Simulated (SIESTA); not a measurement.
How far to go with the cutoff of the real-space grid: ZnS (P3m1, 4 atoms in the cell)

```xyz
4
Lattice="1.9004 -3.2917 0.0000 1.9004 3.2917 0.0000 0.0000 0.0000 6.2287" Properties=species:S:1:pos:R:3 pbc="T T T"
Zn     1.9004    -1.0972     3.1643
Zn     1.9004     1.0972     0.0000
S      1.9004    -1.0972     5.4501
S      1.9004     1.0972     2.3358
```

Method of the run: GGA PBEsol, numerical atomic orbitals TZP, PseudoDojo PBEsol standard norm-conserving potentials (rewritten from UPF to PSML) (SIESTA 5.4.2).

Base settings: XC.functional = GGA; XC.authors = PBEsol; potentials = PseudoDojo PBEsol standard; PAO.BasisSize = TZP; PAO.EnergyShift = 0.005 Ry; MeshCutoff = 350 Ry; kgrid.MonkhorstPack = 3 3 2; OccupationFunction = FD; ElectronicTemperature = 20 meV; MaxSCFIterations = 150.

The second cell is the first with its lattice scaled by 0.98.

The mesh stays at the base's, so the ladder's end is converged at best in this setting alone.

Only quantities that move along the ladder and can be compared are tabulated; the gap is left out on so coarse a mesh.

The starting cell has typed, rounded lattice constants, without a prior relaxation at this level. Its lattice was rescaled by up to half a per cent. One atom was moved a little off its site on purpose. Values carry the incompleteness of an atom-centred basis.

```tsv
MeshCutoff	free energy less the last step's (meV/atom)	energy of the compressed cell less the first (meV/atom)	pressure (GPa)	largest difference of a force vector from the last step's (eV/Å)
140 Ry (147 Ry used)	-41.68	30.21	1.53	0.009
158 Ry (164 Ry used)	-16.82	27.75	1.19	0.023
175 Ry (178 Ry used)	-15.63	27.71	1.17	0.009
193 Ry (208 Ry used)	-13.93	27.61	1.14	0.007
210 Ry (230 Ry used)	-12.47	26.15	1.15	0.006
245 Ry (256 Ry used)	-9.18	27.03	1.12	0.006
280 Ry (292 Ry used)	-5.01	26.64	1.05	0.003
315 Ry (331 Ry used)	-4.41	26.59	1.02	0.004
350 Ry (369 Ry used)	-2.62	26.41	1.01	0.002
385 Ry (408 Ry used)	-2.32	26.40	1.01	0.008
420 Ry (456 Ry used)	-0.93	25.01	0.98	0.006
525 Ry (577 Ry used)	-0.75	26.24	0.99	0.005
612 Ry (638 Ry used)	-0.50	26.20	0.99	0.006
700 Ry (712 Ry used)	-0.23	26.17	0.98	0.005
840 Ry (918 Ry used)	0.00	26.16	0.97	0.000
```

State of the free energy at the end of the ladder: still drifting one way, by 0.50 meV/atom over the last two steps, so the last step is no safe reference.

Coarsest MeshCutoff that holds the forces within 0.02 eV/Å of the last step, with all finer ones: 175 Ry (178 Ry used); the step before is off by 0.023 eV/Å.

Coarsest MeshCutoff that holds the pressure within 0.05 GPa of the last step, with all finer ones: 350 Ry (369 Ry used); the step before is off by 0.05 GPa.

Two neighbours can agree and both be off: 280 Ry and 315 Ry differ by 0.60 meV/atom in the free energy, yet lie about 4.4 meV/atom from the last step.

Left out of this page: 2 runs of the series outside the window shown, repeating another row's setting, or not comparable.
